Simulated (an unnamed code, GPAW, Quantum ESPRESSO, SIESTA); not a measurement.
## One structure in several programs: a (101) slab of YGa2 (cut from a parent of space group no. 191; 6 atoms in the cell)

Self-consistent single point.

```
CELL_PARAMETERS angstrom
      4.17397     0.00000     0.00000
     -2.08698     5.50167     0.00000
      0.00000     0.00000    17.63340
ATOMIC_POSITIONS crystal
  Y  0.24454 0.11409 0.42273
  Y  0.52870 0.68240 0.57727
  Ga 0.53052 0.68604 0.39697
  Ga 0.95857 0.54214 0.44848
  Ga 0.81467 0.25435 0.55151
  Ga 0.24273 0.11045 0.60303
```

All programs got the same cell, k-point mesh and kind of occupations (in the unnamed code's words: kpoints.mp_grid.grid = 4 4 1; scf.occupations.method = gaussian; scf.occupations.width = 0.1 eV); potentials, basis and cutoffs are each program's usual ones.

```csv
code,model,largest force (eV/Å),k-points,cutoff
GPAW,"PBE, GPAW PAW datasets PBE (gpaw-data 1.0.1)",1.346,7,600 eV
Quantum ESPRESSO,"PBE, PseudoDojo standard norm-conserving (PBE) pseudopotentials",1.277,10,80 Ry
unnamed code,"PBE, PAW files",1.262,7,default
SIESTA,"GGA PBE, numerical atomic orbitals DZP, PseudoDojo PBE standard norm-conserving potentials (rewritten from UPF to PSML)",1.427,11,grid 300 Ry
```

Size of the force on each atom (eV/Å):

| code | Y1 | Y2 | Ga3 | Ga4 | Ga5 | Ga6 |
|---|---|---|---|---|---|---|
| GPAW | 0.413 | 0.413 | 1.346 | 0.252 | 0.252 | 1.346 |
| Quantum ESPRESSO | 0.409 | 0.409 | 1.277 | 0.250 | 0.251 | 1.276 |
| unnamed code | 0.407 | 0.407 | 1.262 | 0.250 | 0.250 | 1.262 |
| SIESTA | 0.466 | 0.467 | 1.427 | 0.274 | 0.274 | 1.427 |

The spread over the programs that give each value: largest force within 0.165 eV/Å.

The starting cell comes from a database of computed structures (which also holds hypothetical and non-ambient phases and stackings), without a prior relaxation at this level. The slab is cut from that crystal, and its faces are unrelaxed. On the unnamed code's run: In the base run, forces exceed 1 eV/Å. Without a gap this mesh is coarse (it stands for a supercell whose shortest in-plane vector is 17 Å).

### Question
Why do the programs differ, and what cannot be compared?

### Answer
Differences of this kind can come from the potentials, where these differ, and from what each basis and cutoff leave unconverged. The valence holds different numbers of electrons (GPAW 34, Quantum ESPRESSO 74, the unnamed code 74, SIESTA 74). The zero of total energies and Fermi levels follows the potentials and each program's conventions, so they are not compared here. SIESTA uses small atom-centred bases, whose incompleteness enters pressures, forces and empty levels differently from a plane-wave cutoff. The programs reduce the same mesh by symmetry to different extents, which changes the work and not the result.

Left out of this page: ABINIT and FLEUR (failed or unconverged); CP2K (unsound by tests on forces, stress, charge or solver warnings).

Keys are those of the unnamed code.
